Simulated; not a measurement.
## NiGe (0 1 0) on Si0.75Ge0.25, ordered (0 0 1), B on 1 of 2 substrate sites at each interface (film strained to the substrate, faces as cut)

A periodic stack without vacuum, NiGe (0 1 0) on Si0.75Ge0.25, ordered (0 0 1), B on 1 of 2 substrate sites at each interface (film strained to the substrate, faces as cut): substrate slab Ge5Si15B2, film Ni12Ge12, surface cells [[0, -1], [1, 0]] and [[1, 0], [0, 1]], film strained by -5.3 and +2.6 %, faces Si/Si and GeNi/GeNi as cut (like faces can put a slab off its formula).

The start was prepared with a machine-learned potential, and the result is one local minimum, with the in-plane cell held and forces under 0.04 eV/Å; the film can end far from its bulk form.

Method: PBE (plane waves to 420 eV, PAW). Spin–orbit coupling is left out; the runs are not spin-polarised; PBE gaps are too small against experiment. Its k-point mesh 5×5×1, Fermi–Dirac width 0.05 eV.

- interface area: 30.6 Å²
- period: 25.25 Å
- gaps between the outermost planes at the two interfaces: 1.06 and 0.92 Å
- Ni–Si contacts across the interfaces within 1.22 times the sum of covalent radii: 7, mean 2.38 Å
- B–Ni contacts across the interfaces within 1.22 times the sum of covalent radii: 4, mean 2.07 Å
- Ge–Si contacts across the interfaces within 1.22 times the sum of covalent radii: 3, mean 2.54 Å
- B–Ge contacts across the interfaces within 1.22 times the sum of covalent radii: 2, mean 2.21 Å
- hole barrier (PBE, at the middle of a substrate layer that carries a field): 0.17 eV
- electron barrier (PBE, at the middle of a substrate layer that carries a field): 0.21 eV
- slope of the mean potential energy in the substrate: +1.6 MV/cm × e

```
CELL_PARAMETERS angstrom
      5.53287     0.00021    -0.00302
     -0.00007     5.53273     0.02704
     -1.35871    -1.70802    25.24701
ATOMIC_POSITIONS crystal
  Ge 0.05682 0.01125 0.18609
  Si 0.54921 0.52521 0.18591
  B  0.75471 0.25211 0.02434
  Si 0.24049 0.73669 0.02670
  Ge 0.55576 0.02643 0.07889
  Si 0.99474 0.45897 0.07659
  Si 0.28281 0.26401 0.13184
  Si 0.78862 0.74800 0.13014
  Ge 0.10349 0.07469 0.40432
  Si 0.61163 0.58672 0.40564
  Si 0.81652 0.28957 0.23927
  Si 0.31757 0.77892 0.24220
  Ge 0.58012 0.05518 0.29559
  Si 0.07998 0.54581 0.29539
  Si 0.34422 0.32331 0.35159
  Si 0.84202 0.80777 0.34882
  Si 0.87526 0.35117 0.45933
  Si 0.37192 0.84533 0.46027
  Ge 0.60092 0.15155 0.51467
  Si 0.15364 0.59484 0.51333
  B  0.43989 0.43041 0.56123
  Si 0.86894 0.84611 0.56308
  Ni 0.18409 0.15917 0.70088
  Ni 0.17257 0.57411 0.60510
  Ni 0.65532 0.61912 0.61623
  Ni 0.69002 0.03727 0.68660
  Ge 0.01423 0.74955 0.68649
  Ge 0.37207 0.97578 0.61827
  Ge 0.91775 0.23957 0.62158
  Ge 0.48402 0.44833 0.68906
  Ni 0.21505 0.18887 0.82202
  Ni 0.21646 0.55988 0.76238
  Ni 0.73953 0.68107 0.75770
  Ni 0.72720 0.07517 0.83178
  Ge 0.03968 0.78159 0.83686
  Ge 0.42397 0.94902 0.75963
  Ge 0.88156 0.27749 0.75994
  Ge 0.52949 0.49164 0.83110
  Ni 0.05434 0.38338 0.98785
  Ni 0.21882 0.68572 0.92543
  Ni 0.72987 0.70430 0.90559
  Ni 0.52011 0.98321 0.98612
  Ge 0.95151 0.96366 0.97458
  Ge 0.43570 0.02945 0.89573
  Ge 0.97524 0.32714 0.89517
  Ge 0.52790 0.45249 0.97169
```
